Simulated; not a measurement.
Take MgB₂ (space group P6/mmm, No. 191) as the base.

```
CELL_PARAMETERS angstrom
      3.06318     0.00000     0.00000
     -1.53159     2.65279     0.00000
      0.00000     0.00000     3.49983
ATOMIC_POSITIONS crystal
  Mg 0.00000 0.00000 0.00000
  B  0.66667 0.33333 0.50000
  B  0.33333 0.66667 0.50000
```

The other end (x = 1) is MgBe₂ (space group P6/mmm, No. 191; a hypothetical phase, not in the database extracts checked): 12.52 Å³/atom, gap zero; this end may not be an ambient phase.

Computed with PBEsol (PAW; 420 eV plane waves; scalar-relativistic without spin-orbit coupling).

For the base:

| Item | Result |
|---|---|
| Volume per atom | 9.48 Å³ |

Perturbation: Be replaces 25.0 % of the B, ordered in a cell of 12 atoms (starting symmetry Cmme) and fully relaxed.

Starting cell:

```
CELL_PARAMETERS angstrom
     -1.57152     2.72195    -3.59107
     -1.57152     2.72195     3.59107
      4.71456     2.72195     0.00000
ATOMIC_POSITIONS crystal
  Mg 0.00000 0.00000 0.00000
  Mg 0.75000 0.75000 0.50000
  Mg 0.50000 0.50000 0.00000
  Mg 0.25000 0.25000 0.50000
  Be 0.75000 0.25000 0.33333
  B  0.50000 0.00000 0.83333
  B  0.25000 0.75000 0.33333
  B  0.00000 0.50000 0.83333
  B  0.00000 0.50000 0.16667
  B  0.75000 0.25000 0.66667
  B  0.50000 0.00000 0.16667
  Be 0.25000 0.75000 0.66667
```

Task: Predict the new mixing energy.

Result: The mixing energy is +0.12 eV/atom (to 0.01 eV only: unlike meshes or grids) (against an end that may be hypothetical).

Task: How does this affect the volume per atom?

Result: The volume per atom rises by 0.94 Å³ (9.48 Å³ → 10.42 Å³).

These are small ordered cells, not random alloys; other orderings at the same x differ. Stability against distortions was not tested. The final runs are not spin-polarised. MgBe2 changed shape or symmetry markedly on relaxing and may have left the parent's structure type.
